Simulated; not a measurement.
# A computed series for LiNbSe2: pressure series

The reference is LiNbSe2 (space group P6_3/mmc, No. 194; a = 3.5293 Å, c = 13.6084 Å; a cell from a computed database, its experimental status unchecked).

Cell and atoms are relaxed at each pressure.

Level of theory: PBE, no spin-orbit coupling.

Two rows of this table had their results exchanged by mistake.

| pressure | volume per atom (Å³) | shortest distance (Å) | band gap |
|---|---|---|---|
| pressure −2 GPa | 18.96 | 2.645 | 0.59 eV |
| pressure −1 GPa | 18.64 | 2.638 | 0.60 eV |
| pressure 3 GPa | 15.69 | 2.470 | 0.59 eV |
| pressure 7 GPa | 16.83 | 2.559 | 0.61 eV |
| pressure 15 GPa | 17.61 | 2.614 | 0.61 eV |
| pressure 30 GPa | 14.28 | 2.360 | 0.53 eV |
| pressure 50 GPa | 13.05 | 2.265 | 0.40 eV |
| pressure 75 GPa | 12.01 | 2.183 | 0.24 eV |
| pressure 100 GPa | 11.25 | 2.122 | 0.07 eV |

### Question
Which two?

### Answer
The rows for pressure 3 GPa and pressure 15 GPa: the volume has to fall steadily with pressure, so 17.61 Å³ belongs to pressure 3 GPa and 15.69 Å³ to pressure 15 GPa.

Load acts through the strain it causes; cell and atoms are relaxed under it. Stability against distortions was not tested. No other phases were tried under pressure. A zero or small gap of LiNbSe2 under pressure 75 GPa and LiNbSe2 under pressure 100 GPa can be the functional's error rather than a property of the material.
